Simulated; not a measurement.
Abridged output:

```
Relaxation: its limit of steps is 50 (relax.max_steps)
Pseudopotential: Sn, paw, valence charge 14
Pseudopotential: S, paw, valence charge 6
Crystal: 3 atoms, lattice volume = 66.326 Å³
Basis set: ecut = 420 eV, 1285 PW (Γ), exchange–correlation on 50×50×80 points (8 copies of the dense FFT grid, shifted against one another)
Bands: 17, of which v1, the nominal top of the filled ones, is band 13 counted from 1 (12 counted from 0)
Symmetry: 2 space group operations
k-points: 304 of 600
Functional: x = pbe(κ = 0.804, μ = 0.2195149727645171), c = pbe(β = 0.06672455060314922)
SCF iter   1: F=—  HF=-7830.663790 eV  |F-HF|=—  |Δ(HF+E_count)|=         —  Δρ=3.30e-2  dr2=8.76e-1  ethr=3.10e-3  ⟨swp⟩=6.8  Hψ=32228  notcnv=0
SCF iter   2: F=—  HF=-7830.472505 eV  |F-HF|=—  |Δ(HF+E_count)|=   1.91e-1  Δρ=1.76e-2  dr2=2.07e-1  ethr=3.10e-3  ⟨swp⟩=2.0  Hψ=8810  notcnv=0
SCF 1 converged in 9 iterations: F = -7830.441341 eV  dr2 = 7.78e-11
relax step   1: F+E_penalty+E_count = -7830.44134057 eV  Δ(F+E_penalty+E_count) = +0.000e0 eV  max|allowed force component| = 2.441e-1 eV/Å  Δτ_max = 0.0000 Å  (9 SCF iters, accepted)
Crystal: 3 atoms, lattice volume = 66.326 Å³
SCF iter   1: F=—  HF=-7830.455451 eV  |F-HF|=—  |Δ(HF+E_count)|=         —  Δρ=3.28e-3  dr2=5.52e-3  ethr=2.07e-5  ⟨swp⟩=2.8  Hψ=25192  notcnv=0
SCF iter   2: F=—  HF=-7830.454395 eV  |F-HF|=—  |Δ(HF+E_count)|=   1.06e-3  Δρ=1.72e-3  dr2=1.49e-3  ethr=2.07e-5  ⟨swp⟩=1.0  Hψ=5168  notcnv=0
SCF 2 converged in 8 iterations: F = -7830.454188 eV  dr2 = 6.01e-11
relax step   2: F+E_penalty+E_count = -7830.45418822 eV  Δ(F+E_penalty+E_count) = -1.285e-2 eV  max|allowed force component| = 5.611e-2 eV/Å  Δτ_max = 0.0458 Å  (8 SCF iters, accepted)
Crystal: 3 atoms, lattice volume = 66.326 Å³
SCF iter   1: F=—  HF=-7830.454320 eV  |F-HF|=—  |Δ(HF+E_count)|=         —  Δρ=7.60e-4  dr2=3.28e-4  ethr=1.57e-5  ⟨swp⟩=3.8  Hψ=15965  notcnv=0
SCF iter   2: F=—  HF=-7830.454247 eV  |F-HF|=—  |Δ(HF+E_count)|=   7.30e-5  Δρ=4.01e-4  dr2=8.92e-5  ethr=1.26e-6  ⟨swp⟩=1.9  Hψ=8696  notcnv=0
SCF 3 converged in 7 iterations: F = -7830.454256 eV  dr2 = 4.64e-11
relax step   3: F+E_penalty+E_count = -7830.45425599 eV  Δ(F+E_penalty+E_count) = -6.778e-5 eV  max|allowed force component| = 5.820e-2 eV/Å  Δτ_max = 0.0124 Å  (7 SCF iters, accepted)
Crystal: 3 atoms, lattice volume = 66.326 Å³
SCF iter   1: F=—  HF=-7830.454579 eV  |F-HF|=—  |Δ(HF+E_count)|=         —  Δρ=3.28e-4  dr2=6.32e-5  ethr=2.57e-6  ⟨swp⟩=2.9  Hψ=15634  notcnv=0
SCF iter   2: F=—  HF=-7830.454582 eV  |F-HF|=—  |Δ(HF+E_count)|=   3.53e-6  Δρ=1.73e-4  dr2=1.74e-5  ethr=2.43e-7  ⟨swp⟩=1.5  Hψ=8036  notcnv=0
SCF 4 converged in 6 iterations: F = -7830.454577 eV  dr2 = 1.43e-10
relax step   4: F+E_penalty+E_count = -7830.45457714 eV  Δ(F+E_penalty+E_count) = -3.211e-4 eV  max|allowed force component| = 8.464e-4 eV/Å  Δτ_max = 0.0056 Å  (6 SCF iters, accepted)
SCF converged after 6 iterations
Free energy (F): -7830.454577 eV
Internal energy: -7830.454577 eV  (E = F + TS)
E sigma→0 (E₀):  -7830.454577 eV
Entropy (-TS):   -0.000000 eV (-0.000 meV/atom)
Fermi energy:    7.587195 eV
  E_disp       = -1.005719  (pairwise vdW)
--- Forces (eV/Å), atoms counted from 1 ---
  atom   1  Sn     0.00000000     0.00000000     0.00000000
  atom   2  S     -0.00084640    -0.00072259     0.00003279
  atom   3  S      0.00084640     0.00072259    -0.00003279
--- Stress (GPa, compression-positive) ---
        1.874638      -0.106112       0.453213
       -0.106112       3.244360      -0.193894
        0.453213      -0.193894       0.177403
  P = ⅓ Tr σ = 1.7655 GPa (17.655 kbar)
--- Relaxed structure (4 steps of the walk, 4 accepted, 0 SCFs on fresh bases) ---
  atoms:
    - { symbol: Sn, position: [0.0, 0.0, 0.0] }
    - { symbol: S, position: [0.3432093236819736, 0.6607447138991495, 0.2550623161861158] }
    - { symbol: S, position: [0.6567906763180263, 0.3392552861008505, 0.744937683813884] }
```

Q: What was computed, and what are the main results?

A: SnS2, 3 atoms in the cell, with PBE-D3(BJ) (PAW, no SOC), earlier PAW set. The last SCF converged to F = -7830.454577 eV, or -2610.1515 eV per atom, at a pressure of 1.77 GPa. The total energy compares only with runs of the same code, potentials and settings.

The cells carry an imposed strain or load. No phonon test of stability was made. The cell was made from SnS2 in the CdI2 type structure (space group P-3m1, No. 164; layered, stacked along the Cartesian z axis) by this change: strain tensor (xx, yy, zz, yz, xz, xy) = (−0.89, −2.30, +1.19, +0.90, −1.93, +0.04) %.

Keys are those of the program.
